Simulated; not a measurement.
For As (model structure, started from the C4 type, I4₁32, No. 214, 4 atoms in the cell), PBE (plane waves, PAW) gives:

equilibrium lattice constant a: 6.992 Å
cohesive energy: 2.32 eV/atom

**Question.** What does r²SCAN (plane waves, PAW) give for the same quantities?

**Answer.** 
- lattice constant a: 6.898 Å (drops by 1.3 %)
- cohesive energy: 2.13 eV/atom (drops by 0.19 eV/atom)

Changes are worked out from the printed values.

Unless a cell is named, each level is at its own relaxed cell (PBE 42.74, r²SCAN 41.03 Å³/atom).

The program's density-functional and Hartree–Fock values are scalar-relativistic unless marked +SOC, with PAW data made under PBE.

A model structure was made by putting elements into a prototype or built by hand; it is no filed structure, need not be a known phase, and can be a saddle point held by its symmetry.
